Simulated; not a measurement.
## Bi2Te3: biaxial strain +1.62 %, plane normal [001], relaxed out of plane

The reference is Bi2Te3 in the Bi2Te3 type structure (space group R-3m, No. 166; a = 4.387 Å, c = 30.286 Å (hexagonal axes)). Axes: x lies along a and z along c of the hexagonal cell.

Modification: biaxial strain +1.62 %, plane normal [001], relaxed out of plane (Cartesian); in-plane vectors clamped, the third vector and the atoms free.

All numbers come from an electronic-structure code, PBE-D3(BJ), PAW, cutoff 420 eV, without spin-orbit coupling. Settings: 9×9×9 k-points, 0.05 eV Fermi–Dirac smearing.

| quantity | base | changed | shift |
|---|---|---|---|
| volume per atom | 33.65 Å³ | 34.14 Å³ | +0.483 Å³ |
| shortest interatomic distance | 306.8 pm | 308.2 pm | +1.4 pm |
| energy relative to the base (free energy F) | 0 meV/atom | +3.4 meV/atom | +3.4 meV/atom |
| pressure (mean of the normal stresses, compression positive) | 0.00 GPa | -0.65 GPa | -0.65 GPa |
| band gap | 0.26 eV | 0.17 eV | -0.09 eV |
| gap character | direct at Γ | direct at Γ | – |
| width of the top valence band | 1.60 eV | 1.50 eV | -0.10 eV |
| electron mass | 0.13 mₑ along c, 0.074 mₑ across (at Γ) | 0.10 mₑ out of plane, 0.071 mₑ in plane (at Γ) | – |
| valence-band top at Γ (three highest levels, from the VBM) | 0.00, -0.90, -0.90 eV | 0.00, -0.90, -0.90 eV | – |
| out-of-plane strain | – | -1.77 % | – |
| ratio −ε⊥/ε∥ | – | 1.10 | – |
| mean in-plane stress (compression positive) | – | -1.0 GPa | – |

Final structure (turned so that z lies along the plane normal):

```yaml
crystal:
  lattice:
    - [4.45819, 0.00000, 0.00000]
    - [2.22910, 3.86091, 0.00000]
    - [2.22910, -1.28697, 9.91615]
  atoms:
    - { symbol: Bi, position: [0.19935, 0.40033, 0.20098] }
    - { symbol: Bi, position: [0.80065, 0.59967, 0.79902] }
    - { symbol: Te, position: [0.00000, 0.00000, 0.00000] }
    - { symbol: Te, position: [0.58134, 0.20933, 0.62799] }
    - { symbol: Te, position: [0.41866, 0.79067, 0.37201] }
```

Cost of the whole job for the changed cell (relaxation, final SCF and bands): roughly 5 core-minutes.

Spin-orbit coupling, left out here, inverts the band edges of Bi2Te3 at Γ and makes it a topological insulator. The gap, its direct character, the masses and their shifts with strain therefore describe the uninverted scalar-relativistic bands, not the real material. Masses are band curvatures over ±0.01 Å⁻¹ around the edge. Stability against distortions was not tested.
